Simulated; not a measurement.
## Step by step: energy of one form of Hf over another

Consider the energy of one form of Hf over another. The value is E(A) − E(B), in meV per atom.

A: Hf (diamond, Fd-3m), 2 atoms in the cell; this is a structure built by hand that this text hasn't matched to a measured one.
```yaml
crystal:
  lattice:
    - [0.00000, 3.27400, 3.27400]
    - [3.27400, 0.00000, 3.27400]
    - [3.27400, 3.27400, 0.00000]
  atoms:
    - { symbol: Hf, position: [0.50000, 0.50000, 0.50000] }
    - { symbol: Hf, position: [0.75000, 0.75000, 0.75000] }
```

B: Hf (hcp, P6₃/mmc), 2 atoms in the cell. Conventional cell: a = 3.204 Å, b = 3.204 Å, c = 5.072 Å, α = 90.00°, β = 90.00°, γ = 120.00°.

Method: PAW, neutral cells at 0 K with nuclei at rest, on structures from PBE. The program runs with its default PAW set. A dispersion term (D3(BJ), or D4 for r2SCAN) was computed beside these levels and is taken off wherever the name lacks it. Spin-orbit coupling is left out. No phonons were computed, so the higher form may be unstable once its symmetry is let go.

Total energies of the cells in eV, at zero smearing width. They compare only within one column; the weights balance every element.

| cell | atoms | weight | PBE |
|---|---|---|---|
| A: Hf (diamond) | 2 | +1 | -31437.34057 |
| B: Hf (hcp) | 2 | −1 | -31442.72270 |

PBE: (-31437.34057) − (-31442.72270) = 5.382 eV; dividing by 2 atoms gives 2691 meV/atom.

What follows from the PBE value: Against the thermal energy at 300 K, k_BT = 25.9 meV, the difference of 2691.1 meV per atom is 100 k_BT. To turn the order at 1000 K, where k_BT = 86.2 meV, the higher one would need 31 k_B per atom more entropy.
